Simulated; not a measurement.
# A computed series for CaSe: response to strain

The parent structure is CaSe in the rock salt structure (space group Fm-3m, No. 225; a = 5.869 Å). Axes: x, y, z lie along the cube axes.

Strains are applied to the cell and any free atomic positions relax.

All numbers come from PBEsol, without spin-orbit coupling.

Notes on the quantities. energy relative to the base: free energy F.

```json
[
 {"uniaxial strain ε_zz (%)": "-3", "energy relative to the base (meV/atom)": "9.5"},
 {"uniaxial strain ε_zz (%)": "-2.5", "energy relative to the base (meV/atom)": "?"},
 {"uniaxial strain ε_zz (%)": "-2", "energy relative to the base (meV/atom)": "4.0"},
 {"uniaxial strain ε_zz (%)": "-1.5", "energy relative to the base (meV/atom)": "2.2"},
 {"uniaxial strain ε_zz (%)": "-1", "energy relative to the base (meV/atom)": "1.0"},
 {"uniaxial strain ε_zz (%)": "-0.5", "energy relative to the base (meV/atom)": "0.2"},
 {"uniaxial strain ε_zz (%)": "0", "energy relative to the base (meV/atom)": "0.0"}
]
```

Task: Fit ΔE = Aε² + Bε³ (ε in %) to the rows shown and predict the withheld row.

Result: Least squares on the printed values gives A = 0.902 and B = -0.051 meV/atom (largest residual 0.0 meV/atom); this predicts 6.4 meV/atom, and the run gives 6.5 meV/atom, in agreement.

Stability against distortions was not tested.
